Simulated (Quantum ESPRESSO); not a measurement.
Output of a Quantum ESPRESSO run (abridged):

```
     G-vector sticks info
     --------------------
     sticks:   dense  smooth     PW     G-vecs:    dense   smooth      PW
     Sum        1041     829    275                16431    11717    2183

     bravais-lattice index     =            0
     lattice parameter (alat)  =       8.1359  a.u.
     unit-cell volume          =     343.1886 (a.u.)^3
     number of atoms/cell      =            3
     number of atomic types    =            2
     number of electrons       =        19.00
     number of Kohn-Sham states=           14
     kinetic-energy cutoff     =      40.0000  Ry
     charge density cutoff     =     200.0000  Ry
     scf convergence threshold =      1.0E-10
     mixing beta               =       0.5000
     number of iterations used =            8  plain     mixing
     Exchange-correlation= SLA  PW   PSX  PSC
                           (   1   4  10   8   0   0   0)

     crystal axes: (cart. coord. in units of alat)
               a(1) = (  -0.456874   0.456874   0.763238 )
               a(2) = (   0.456874  -0.456874   0.763238 )
               a(3) = (   0.456874   0.456874  -0.763238 )

     reciprocal axes: (cart. coord. in units 2 pi/alat)
               b(1) = (  0.000000  1.094393  0.655104 )
               b(2) = (  1.094393  0.000000  0.655104 )
               b(3) = (  1.094393  1.094393  0.000000 )

     ./la_pbesol_v1.uspp.F.UPF
     Pseudo is Ultrasoft + core correction, Zval = 11.0
     Using radial grid of  995 points,  8 beta functions with:
     Q(r) pseudized with  8 coefficients,  rinner =    1.700   1.700   1.700
                                                       1.700   1.700   1.700
                                                       1.700

     ./c_pbesol_v1.2.uspp.F.UPF
     Pseudo is Ultrasoft + core correction, Zval =  4.0
     Using radial grid of  721 points,  4 beta functions with:
     Q(r) pseudized with  8 coefficients,  rinner =    1.100   1.100   1.100

     atomic species   valence    mass     pseudopotential
     La               11.00   138.90550     La( 1.00)
     C                 4.00    12.01100     C ( 1.00)

     No symmetry found

   Cartesian axes

     site n.     atom                  positions (alat units)
         1        La     tau(   1) = (   0.0083398  -0.0042243   0.0106044  )
         2        C      tau(   2) = (  -0.0043682   0.0206850   0.6118442  )
         3        C      tau(   3) = (  -0.0039711  -0.0164612   0.9040261  )

   Crystallographic axes

     site n.     atom                  positions (cryst. coord.)
         1        La     tau(   1) = (  0.0023240  0.0160740  0.0045040  )
         2        C      tau(   2) = (  0.4234590  0.3960410  0.0178570  )
         3        C      tau(   3) = (  0.5742160  0.5878850 -0.0223610  )

     number of k points=   270  Gaussian smearing, width (Ry)=  0.0037
                       cart. coord. in units 2pi/alat
        k(    1) = (   0.2006387   0.2006387   0.1310208), wk =   0.0066667
        k(    2) = (   0.3830376   0.3830376   0.1310208), wk =   0.0066667
        k(    3) = (   0.5654364   0.5654364   0.1310208), wk =   0.0066667
   [... 267 lines left out ...]

     Dense  grid:    16431 G-vectors     FFT dimensions: (  40,  40,  40)

     Smooth grid:    11717 G-vectors     FFT dimensions: (  36,  36,  36)

     Initial potential from superposition of free atoms

     starting charge      18.9705, renormalised to      19.0000

     negative rho (up, down):  7.568E-02 0.000E+00

     Self-consistent Calculation

     iteration #  1     ecut=    40.00 Ry     beta= 0.50
     Davidson diagonalization with overlap

---- Real-time Memory Report at c_bands before calling an iterative solver
           193 MiB given to the printing process from OS
           109 MiB allocation reported by mallinfo(arena+hblkhd)
------------------
     ethr =  1.00E-02,  avg # of iterations =  2.0

     negative rho (up, down):  7.216E-02 0.000E+00

     total energy              =    -124.98111712 Ry
     estimated scf accuracy    <       0.61017173 Ry

     iteration #  2     ecut=    40.00 Ry     beta= 0.50
     Davidson diagonalization with overlap

---- Real-time Memory Report at c_bands before calling an iterative solver
           288 MiB given to the printing process from OS
           127 MiB allocation reported by mallinfo(arena+hblkhd)
------------------
     ethr =  3.21E-03,  avg # of iterations =  3.5

     negative rho (up, down):  6.362E-02 0.000E+00

     total energy              =    -125.14968305 Ry
     estimated scf accuracy    <       0.05397132 Ry

     iteration #  3     ecut=    40.00 Ry     beta= 0.50
     Davidson diagonalization with overlap

---- Real-time Memory Report at c_bands before calling an iterative solver
           291 MiB given to the printing process from OS
           127 MiB allocation reported by mallinfo(arena+hblkhd)
------------------
     ethr =  2.84E-04,  avg # of iterations =  3.0

     negative rho (up, down):  5.672E-02 0.000E+00

     total energy              =    -125.15425582 Ry
     estimated scf accuracy    <       0.00682422 Ry

   [... 9 blocks of this kind left out ...]

     iteration # 13     ecut=    40.00 Ry     beta= 0.50
     Davidson diagonalization with overlap

---- Real-time Memory Report at c_bands before calling an iterative solver
           291 MiB given to the printing process from OS
           130 MiB allocation reported by mallinfo(arena+hblkhd)
------------------
     ethr =  2.93E-12,  avg # of iterations =  3.9

     negative rho (up, down):  5.691E-02 0.000E+00

     total energy              =    -125.15662959 Ry
     estimated scf accuracy    <          1.4E-10 Ry

     iteration # 14     ecut=    40.00 Ry     beta= 0.50
     Davidson diagonalization with overlap

---- Real-time Memory Report at c_bands before calling an iterative solver
           291 MiB given to the printing process from OS
           130 MiB allocation reported by mallinfo(arena+hblkhd)
------------------
     ethr =  7.50E-13,  avg # of iterations =  3.0

     negative rho (up, down):  5.691E-02 0.000E+00

     End of self-consistent calculation

          k = 0.2006 0.2006 0.1310 (  1469 PWs)   bands (ev):

   -21.9921  -6.2640  -5.6772  -5.4592  -3.5799   4.8178   5.8053   6.9745
     7.0067   9.9404  11.7297  11.9953  12.9812  13.0490

     occupation numbers
     1.0000   1.0000   1.0000   1.0000   1.0000   1.0000   1.0000   1.0000
     1.0000   1.0000   0.0000   0.0000   0.0000   0.0000

          k = 0.3830 0.3830 0.1310 (  1451 PWs)   bands (ev):

   -21.9354  -6.4283  -5.9162  -5.5559  -3.8035   4.9828   6.0742   7.0222
     7.2958   9.1108  12.4178  12.8248  12.9250  13.0333

     occupation numbers
     1.0000   1.0000   1.0000   1.0000   1.0000   1.0000   1.0000   1.0000
     1.0000   1.0000   0.0000   0.0000   0.0000   0.0000

   [... 268 blocks of this kind left out ...]

     the Fermi energy is    10.5444 ev

!    total energy              =    -125.15662959 Ry
     estimated scf accuracy    <          1.3E-11 Ry
     smearing contrib. (-TS)   =      -0.00010204 Ry
     internal energy E=F+TS    =    -125.15652755 Ry

     The total energy is F=E-TS. E is the sum of the following terms:
     one-electron contribution =      -2.12830120 Ry
     hartree contribution      =      10.85040432 Ry
     xc contribution           =     -55.94682872 Ry
     ewald contribution        =     -77.93180194 Ry

     convergence has been achieved in  14 iterations

     negative rho (up, down):  5.691E-02 0.000E+00

     Forces acting on atoms (cartesian axes, Ry/au):

     atom    1 type  1   force =    -0.01261033    0.00635368   -0.01934621
     atom    2 type  2   force =     0.00645395   -0.01048691   -0.06652821
     atom    3 type  2   force =     0.00615638    0.00413322    0.08587442

     Total force =     0.112164     Total SCF correction =     0.000004

     negative rho (up, down):  5.691E-02 0.000E+00
          total   stress  (Ry/bohr**3)                   (kbar)     P=        0.50
  -0.00015488  -0.00000686  -0.00000768          -22.78       -1.01       -1.13
  -0.00000686  -0.00015253  -0.00011406           -1.01      -22.44      -16.78
  -0.00000768  -0.00011406   0.00031764           -1.13      -16.78       46.73

   JOB DONE.
```

**Question.** What input produced this log?

**Answer.** Other spellings and defaults could give the same log, and not every line can be read from it. The input that was run (DFT, PBEsol, plane waves, GBRV 1.5 ultrasoft (PBESOL) pseudopotentials):

```fortran
&CONTROL
    calculation = 'scf',
    prefix = 'run',
    outdir = './tmp/',
    pseudo_dir = './',
    verbosity = 'high',
    tprnfor = .true.,
    tstress = .true.,
/
&SYSTEM
    ibrav = 0,
    nat = 3,
    ntyp = 2,
    ecutwfc = 40,
    ecutrho = 200,
    occupations = 'smearing',
    smearing = 'gauss',
    degauss = 0.0036749,
/
&ELECTRONS
    conv_thr = 1.0d-10,
    mixing_beta = 0.5,
/
ATOMIC_SPECIES
La   138.9055  la_pbesol_v1.uspp.F.UPF
C     12.0110  c_pbesol_v1.2.uspp.F.UPF
CELL_PARAMETERS {angstrom}
  -1.96700000     1.96700000     3.28600000
   1.96700000    -1.96700000     3.28600000
   1.96700000     1.96700000    -3.28600000
ATOMIC_POSITIONS {angstrom}
La    0.03590562   -0.01818688    0.04565568
C    -0.01880649    0.08905592    2.63419890
C    -0.01709716   -0.07087101    3.89214213
K_POINTS {automatic}
5 5 6  1 1 1
```

The starting cell comes from a database of published, mostly measured structures (it also holds non-ambient and calculated ones), without a prior relaxation at this level. Its atoms were displaced at random from the sites of space group no. 139. Forces in this geometry exceed 1 eV/Å.
